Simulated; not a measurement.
Defect: La-vacancy pair (La on one host Mo site, one Mo site vacant) in MoN (P-6m2), neutral cell. Level of theory: PBE, PAW (plane waves to 420 eV).

54-site cell at the relaxed PBE lattice, a 2×2×2 k-point mesh shifted by half a step along c, smearing 0.10 eV, spin-restricted, no finite-size correction. Energies are static. Spin-orbit coupling is left out. The host's phase is taken as given; its stability against other phases was not computed. Forms of the defect that were not tried may lie lower.

Barriers: single points on a 4×4×4 k-point mesh shifted by half a step along c at the bands' geometries (they differ from the bands' own by up to 0.10 eV, and are uncertain by about as much).

Relaxed starting cell (atoms counted from 1):

```
LaMo25N27
1.0
    8.61913     0.00000     0.00000
   -4.30956     7.46438     0.00000
    0.00000     0.00000     8.54802
La Mo N
1 25 27
Direct
  0.99911   0.99994   0.03762
  0.99910   0.99993   0.65903
  0.99542   0.34454   0.99788
  0.99730   0.33501   0.33402
  0.99827   0.33239   0.66407
  0.99545   0.65166   0.99789
  0.99730   0.66306   0.33402
  0.99828   0.66664   0.66408
  0.34739   0.00360   0.99788
  0.33598   0.00173   0.33401
  0.33240   0.00077   0.66407
  0.34740   0.34454   0.99787
  0.33598   0.33501   0.33400
  0.33240   0.33239   0.66406
  0.33244   0.66660   0.00580
  0.33244   0.66660   0.33708
  0.33245   0.66660   0.66961
  0.65450   0.00363   0.99788
  0.66403   0.00173   0.33401
  0.66664   0.00077   0.66406
  0.66577   0.33328   0.00475
  0.66577   0.33327   0.33845
  0.66578   0.33327   0.66808
  0.65449   0.65165   0.99787
  0.66402   0.66306   0.33400
  0.66665   0.66664   0.66406
  0.26425   0.13251   0.17042
  0.22332   0.11204   0.50701
  0.22900   0.11487   0.82230
  0.22015   0.44203   0.17377
  0.22071   0.44314   0.50001
  0.22234   0.44640   0.83304
  0.22016   0.77889   0.17375
  0.22071   0.77833   0.50001
  0.22234   0.77670   0.83302
  0.55652   0.11476   0.17163
  0.55492   0.11157   0.50055
  0.55535   0.11243   0.82263
  0.55652   0.44252   0.17163
  0.55492   0.44412   0.50056
  0.55535   0.44368   0.82263
  0.55701   0.77888   0.17377
  0.55589   0.77833   0.50002
  0.55264   0.77670   0.83305
  0.86653   0.13251   0.17042
  0.88700   0.11204   0.50701
  0.88415   0.11488   0.82230
  0.88428   0.44252   0.17163
  0.88747   0.44412   0.50056
  0.88661   0.44369   0.82264
  0.86653   0.73479   0.17041
  0.88700   0.77572   0.50701
  0.88416   0.77004   0.82231
```

End state 1 differs by these moves (Å; atoms that move under 0.08 Å are left out):

```
atom  element     Δx     Δy     Δz
----  -------  -----  -----  -----
1          La   0.00   0.00   2.19
2          Mo   0.00   0.00   0.12
3          Mo   0.06  -0.07   0.00
4          Mo  -0.06   0.07   0.00
6          Mo  -0.03   0.09   0.00
7          Mo   0.03  -0.09   0.00
9          Mo  -0.09  -0.01   0.00
10         Mo   0.09   0.01   0.00
12         Mo  -0.06  -0.07   0.00
13         Mo   0.06   0.07   0.00
15         Mo   0.00   0.00  -0.09
16         Mo   0.00   0.00  -0.09
18         Mo   0.09  -0.01   0.00
19         Mo  -0.09   0.01   0.00
21         Mo   0.00   0.00  -0.10
22         Mo   0.00   0.00  -0.10
24         Mo   0.03   0.09   0.00
25         Mo  -0.03  -0.09   0.00
30          N   0.00   0.00  -0.13
33          N   0.00   0.00  -0.13
36          N   0.00   0.00  -0.10
39          N   0.00   0.00  -0.10
42          N   0.00   0.00  -0.13
48          N   0.00   0.00  -0.10
```

**Question.** Estimate the forward and backward barriers to end state 1 that PBE, PAW returns for this input.

**Answer.** forward 0.93 eV, backward 0.93 eV; at the saddle point atom 1 has neighbours 3 N at 2.15 Å. The saddle point's order was not checked, and it lies on a symmetry element of the cell, where a band can be held.
